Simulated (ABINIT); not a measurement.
ABINIT run on ZrS2 (P-3m1, 3 atoms in the cell): self-consistent single point.

Computed with LDA (PW92), PAW (JTH v2.0 LDA PAW) (plane waves; ABINIT).

```xyz
3
Lattice="3.7648 0.0000 0.0000 -1.8824 3.2604 0.0000 0.0000 0.0000 6.1613" Properties=species:S:1:pos:R:3 pbc="T T T"
Zr     0.0000     0.0000     0.0000
S      1.8824     1.0868     4.6955
S      0.0000     2.1736     1.4658
```

Reference input (self-consistent single point, DFT, PBE, plane waves, PAW (JTH v2.0 PBE PAW)): pseudos = [Zr.GGA_PBE-JTH.xml, S.GGA_PBE-JTH.xml]; ecut = 42 Ry; pawecutdg = 84 Ry; pawxcdev = 0; occopt = 1; ngkpt = 8 8 5; nshiftk = 1; shiftk = 0 0 0; potentials = JTH v2.0 PBE PAW; nband = 14; kptopt = 1; nstep = 80. This run's input differs from it in these lines:

```diff
@@ -1,4 +1,4 @@
-# ZrS2, JTH v2.0 PBE PAW
+# ZrS2, JTH v2.0 LDA PAW
 pp_dirpath "./"
-pseudos "Zr.GGA_PBE-JTH.xml, S.GGA_PBE-JTH.xml"
+pseudos "Zr.LDA_PW-JTH.xml, S.LDA_PW-JTH.xml"
 acell 3*1.0
```

Its files differ too (potentials: JTH v2.0 PBE PAW → JTH v2.0 LDA PAW).

Log, with long lists cut:

```
--- !BeginCycle
solver: {iscf: 17, nstep: 80, nline: 4, wfoptalg: 10, }
tolerances: {toldfe: 1.00E-09, }
...

     iter   Etot(hartree)      deltaE(h)  residm     nres2
 ETOT  1  -68.580006091335    -6.858E+01 1.740E-01 1.627E+01
 ETOT  2  -68.602738151340    -2.273E-02 1.998E-02 7.446E+00
 ETOT  3  -68.580771445295     2.197E-02 4.369E-03 5.105E-01
 ETOT  4  -68.580928591979    -1.571E-04 6.738E-04 2.063E-01
 ETOT  5  -68.579938774374     9.898E-04 1.180E-03 6.632E-04
   [... 3 lines left out ...]
 ETOT  9  -68.579967531469     7.085E-09 4.177E-04 1.324E-06
 ETOT 10  -68.579967527476     3.993E-09 9.339E-04 1.056E-07
 ETOT 11  -68.579967527684    -2.088E-10 2.407E-04 2.994E-08
 ETOT 12  -68.579967527560     1.245E-10 9.907E-04 5.018E-09
 At SCF step   12, etot is converged :
  for the second time, diff in etot=  1.245E-10 < toldfe=  1.000E-09

 Cartesian components of stress tensor (hartree/bohr^3)
  sigma(1 1)=  3.28224807E-04  sigma(3 2)=  0.00000000E+00
  sigma(2 2)=  3.28224807E-04  sigma(3 1)=  0.00000000E+00
  sigma(3 3)=  2.43978184E-04  sigma(2 1)= -1.07001429E-14

 ----iterations are completed or convergence reached----

 reduced coordinates (array xred) for    3 atoms
       0.000000000000      0.000000000000      0.000000000000
       0.666666666667      0.333333333333      0.762090001140
       0.333333333333      0.666666666667      0.237909998860
 cartesian forces (eV/Angstrom) at end:
    1      0.00000000000000     0.00000000000000    -0.00000000000000
    2      0.00000000000000    -0.00000000000000     0.91496780075836
   [... lines left out ...]
 Fermi (or HOMO) energy (hartree) =   0.16220   Average Vxc (hartree)=  -0.35178
   [... lines left out ...]
local_psp           : -6.42539940529557E+01
total_energy        : -6.85799800520467E+01
total_energy_eV     : -1.86615616230738E+03
...

-Cartesian components of stress tensor (GPa)         [Pressure= -8.8305E+00 GPa]
- sigma(1 1)=  9.65670559E+00  sigma(3 2)=  0.00000000E+00
- sigma(2 2)=  9.65670559E+00  sigma(3 1)=  0.00000000E+00
- sigma(3 3)=  7.17808480E+00  sigma(2 1)= -3.14809019E-10

 Calculation completed.
```

The run converged in 12 iterations. Against the reference run the pressure goes from -4.35 to -8.83 GPa, the largest force goes from 0.594 to 0.915 eV/Å and the gap on the mesh goes from 1.077 to 0.958 eV.

The starting cell comes from a database of computed structures (which also holds hypothetical and non-ambient phases and stackings), without a prior relaxation at this level. Its lattice was rescaled by a random factor within 2.5 % of one. With a pressure of about -9 GPa the cell is away from its equilibrium volume at this level.

Cost on one core of a shared machine: roughly 30 s.
